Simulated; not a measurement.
Start from ZnCu2SnS4 (space group I-4, No. 82; a = 5.4685 Å, c = 10.9351 Å). Axes: x, y, z lie along a, b, c of the conventional cell.

Structures relaxed with PBE (PAW; 420 eV plane waves; without spin-orbit coupling), earlier PAW set.

Base:

Simulated powder pattern, Cu Kα1, λ = 1.54056 Å (kinematic, ideal powder, no thermal factors, no anomalous dispersion; the 14 strongest lines at most, above 2 %, up to 2θ = 90°):

```json
[
 {"2θ (°)": "18.12", "I/Imax (%)": "4.0", "hkl": "(101)"},
 {"2θ (°)": "28.24", "I/Imax (%)": "100", "hkl": "(112)"},
 {"2θ (°)": "29.42", "I/Imax (%)": "2.3", "hkl": "(103)"},
 {"2θ (°)": "32.73", "I/Imax (%)": "16", "hkl": "(200)"},
 {"2θ (°)": "37.66", "I/Imax (%)": "2.5", "hkl": "(121)"},
 {"2θ (°)": "46.96", "I/Imax (%)": "58", "hkl": "(204)"},
 {"2θ (°)": "55.71", "I/Imax (%)": "41", "hkl": "(116)"},
 {"2θ (°)": "58.42", "I/Imax (%)": "4.2", "hkl": "(224)"},
 {"2θ (°)": "68.59", "I/Imax (%)": "8.7", "hkl": "(008)"},
 {"2θ (°)": "75.76", "I/Imax (%)": "16", "hkl": "(316)"},
 {"2θ (°)": "78.10", "I/Imax (%)": "5.0", "hkl": "(420)"},
 {"2θ (°)": "87.28", "I/Imax (%)": "18", "hkl": "(228)"}
]
```

After one change:

Simulated powder pattern, Cu Kα1, λ = 1.54056 Å (kinematic, ideal powder, no thermal factors, no anomalous dispersion; the 14 strongest lines at most, above 2 %, up to 2θ = 90°):

```csv
2θ (°),I/Imax (%)
17.99,4.1
28.04,100
29.21,2.3
32.49,16
37.38,2.5
46.61,59
55.28,41
57.96,4.2
68.04,8.8
75.13,16
77.44,5.0
86.51,18
```

Which change produced these results?
A. isotropic strain +4.84 %
B. isotropic strain +0.71 %
C. tensor shear ε_xz = +0.15 %
D. isotropic strain −5.50 %

B, isotropic strain +0.71 %. Its volume per atom is 20.88 Å³ against 20.44 Å³, and its space group is I-4 (No. 82).

Whether these cells are dynamically stable was not tested. The final runs are not spin-polarised.
